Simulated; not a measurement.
Starting structure for a constructed model of the (111) surface of fcc Rh, (√3x√3)R30° surface alloy, Ag on one Rh site of the top plane (bottom of the slab: a bare face, its two planes held).

```xyz
18
Lattice="4.0623 2.3454 0.0000 -4.0623 2.3454 0.0000 0.0000 0.0000 27.5000" Properties=species:S:1:pos:R:3 pbc="T T T"
Rh    -2.7082     1.5636     8.2189
Rh     0.0000     1.5636     8.2189
Rh     2.7082     1.5636     8.2189
Rh    -1.3541     0.7818    10.4301
Rh     1.3541     0.7818    10.4301
Rh     0.0000     3.1272    10.4301
Rh     0.0000     0.0000    12.6414
Rh    -1.3541     2.3454    12.6414
Rh     1.3541     2.3454    12.6414
Rh    -2.7082     1.5636    14.8526
Rh     0.0000     1.5636    14.8526
Rh     2.7082     1.5636    14.8526
Rh    -1.3541     0.7818    17.0639
Rh     1.3541     0.7818    17.0639
Rh     0.0000     3.1272    17.0639
Ag     0.0000     0.0000    19.2811
Rh    -1.3541     2.3454    19.2811
Rh     1.3541     2.3454    19.2811
```

All values below come from PBE (plane waves to 420 eV, PAW).

Model: 18-atom slab, 11.1 Å thick at the start with caps and adatoms (thin: gaps and levels are the slab's own), 9x9x1 mesh, Fermi-Dirac 0.1 eV, dipole correction, 6 atoms held, the rest relaxed; symmetry of the start imposed; no spin, no spin-orbit, no U. Held atoms (counted from 1): 1, 2, 3, 4, 5, 6.

### Question
Which atoms move most when this structure relaxes, how far, and what energy is gained?

### Answer
the energy falls by 0.26 eV. It is one candidate, not shown to be the stable structure of the face. Moves over a fifth of the largest (Å, atoms counted from 1):

```json
[
 {"atom": "Ag16", "Δx": "0.00", "Δy": "0.00", "Δz": "0.39"},
 {"atom": "Rh17", "Δx": "0.00", "Δy": "0.00", "Δz": "-0.09"},
 {"atom": "Rh18", "Δx": "0.00", "Δy": "0.00", "Δz": "-0.09"}
]
```

Path of the relaxation:

```tsv
step	E − E_final (eV)	largest force component (eV/Å)
1	0.265	1.480
2	0.040	0.352
4	0.021	0.268
5	0.002	0.074
6	0.000	0.014
7	0.000	0.014
```
